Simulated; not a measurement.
The parent structure is MgSe in the rock salt structure (space group Fm-3m, No. 225; a = 5.391 Å). Axes: x, y, z lie along the cube axes.

Calculations: LDA (plane waves to 420 eV, PAW, no spin-orbit coupling).

For the base:

- Smallest direct gap: 2.60 eV
- Band gap: 1.72 eV

Modification: a pure shear with ε_xy = ε_yx = 0.0114, atoms relaxed at fixed cell.

**Question.** What does the calculation give for the smallest direct gap and band gap after the change?

**Answer.** The smallest direct gap drops by 0.12 eV to 2.48 eV; the band gap drops by 0.13 eV to 1.59 eV.

The cells carry an imposed strain or load. No phonon test of stability was made.

The program is a quantum-chemistry and plane-wave code.
